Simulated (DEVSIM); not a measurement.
Structure: Pd/Ta2O5/p-InP capacitor, at 300 K.

```tsv
layer (left to right)	material	thickness (nm)	Na (cm⁻³)
1	Ta2O5	11.0	-
2	InP	7700	6.6e15
```

Metal gate on the left, work function 5.2 eV. Fixed charge at the semiconductor interface 2.4e11 cm⁻² (in units of +e); interface traps 1e10 cm⁻² eV⁻¹, uniform in energy, neutral level at 0.3 of the gap above the valence band.

The device is made up for the run: typed textbook-type constants, with dimensions and the other settings drawn at random. Values at 300 K.

```tsv
parameter	Ta2O5	InP
gap (eV)	4.4	1.344
affinity (eV)	3.3	4.38
permittivity	24	12.5
Nc (cm⁻³)	-	5.7e17
Nv (cm⁻³)	-	1.1e19
```

Simulated with DEVSIM: 1D Poisson equation in equilibrium, Boltzmann statistics, complete ionisation; no quantum confinement or tunnelling. Metal contacts follow the ideal Schottky-Mott rule: no Fermi-level pinning, no interface dipoles.

Question: Tabulate band edges, carrier densities and field at 0.3 V on the gate.

Answer: Energies count from the Fermi level of the right contact; mesh points crowd at the junctions.

```tsv
x (μm)	Ec (eV)	Ev (eV)	n (cm⁻³)	p (cm⁻³)	field (V/cm)
0.000	1.600	-2.800	< 1e2	< 1e2	-47
0.001479	1.600	-2.800	< 1e2	< 1e2	-47
0.004433	1.600	-2.800	< 1e2	< 1e2	-47
0.008271	1.600	-2.800	< 1e2	< 1e2	-47
0.01082	1.600	-2.800	< 1e2	< 1e2	-47
0.01220	0.524	-0.820	9.0e8	180000	34000
0.01555	0.535	-0.809	5.8e8	290000	34000
0.02790	0.576	-0.768	1.2e8	1400000	32000
0.05344	0.656	-0.688	5500000	3.0e7	30000
0.1151	0.823	-0.521	8700	1.9e10	24000
0.2639	1.075	-0.268	< 1e2	3.4e14	10000
0.8417	1.152	-0.192	< 1e2	6.6e15	≈ 0
2.018	1.152	-0.192	< 1e2	6.6e15	≈ 0
4.570	1.152	-0.192	< 1e2	6.6e15	≈ 0
6.753	1.152	-0.192	< 1e2	6.6e15	≈ 0
7.315	1.152	-0.192	< 1e2	6.6e15	≈ 0
7.547	1.152	-0.192	< 1e2	6.6e15	≈ 0
7.644	1.152	-0.192	< 1e2	6.6e15	≈ 0
7.691	1.152	-0.192	< 1e2	6.6e15	≈ 0
7.703	1.152	-0.192	< 1e2	6.6e15	≈ 0
7.708	1.152	-0.192	< 1e2	6.6e15	≈ 0
7.711	1.152	-0.192	< 1e2	6.6e15	≈ 0
```
